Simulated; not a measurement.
Ir, response to strain

Take Ir in the fcc (Cu type) structure (space group Fm-3m, No. 225; a = 3.871 Å; relaxed with 0.1 eV smearing) as the base. Axes: x, y, z lie along the cube axes.

Strains are applied to the cell and any free atomic positions relax; under biaxial strain the out-of-plane vector relaxes too; under stress the whole cell relaxes.

Level of theory: PBE/PAW, no spin-orbit coupling, earlier PAW set.

Notes on the quantities. energy relative to the base: free energy F; pressure: mean of the normal stresses, compression positive.

```json
[
 {"variant": "base", "volume per atom": "14.50 Å³", "energy relative to the base": "0 meV/atom", "space group": "Fm-3m (No. 225)", "pressure": "0.0 GPa"},
 {"variant": "biaxial strain +1.28 %, plane normal [001], relaxed out of plane", "volume per atom": "14.73 Å³", "energy relative to the base": "+9.0 meV/atom", "space group": "I4/mmm (No. 139)", "pressure": "-5.0 GPa"},
 {"variant": "uniaxial strain ε_xx = −4.76 %", "volume per atom": "13.81 Å³", "energy relative to the base": "+66 meV/atom", "space group": "I4/mmm (No. 139)", "pressure": "19.7 GPa"},
 {"variant": "tensor shear ε_yz = +0.39 %", "volume per atom": "14.50 Å³", "energy relative to the base": "___", "space group": "Immm (No. 71)", "pressure": "0.0 GPa"},
 {"variant": "tensor shear ε_xz = −0.55 %", "volume per atom": "14.50 Å³", "energy relative to the base": "___", "space group": "Immm (No. 71)", "pressure": "0.1 GPa"},
 {"variant": "uniaxial stress, 2 GPa compression along x", "volume per atom": "___", "energy relative to the base": "+0.4 meV/atom", "space group": "I4/mmm (No. 139)", "pressure": "–"}
]
```

Q: Complete the table.

A: 
- tensor shear ε_yz = +0.39 %, energy relative to the base: +0.7 meV/atom
- tensor shear ε_xz = −0.55 %, energy relative to the base: +1.4 meV/atom
- uniaxial stress, 2 GPa compression along x, volume per atom: 14.48 Å³

Beyond what the load breaks, stability against distortions was not tested. The final runs are not spin-polarised.
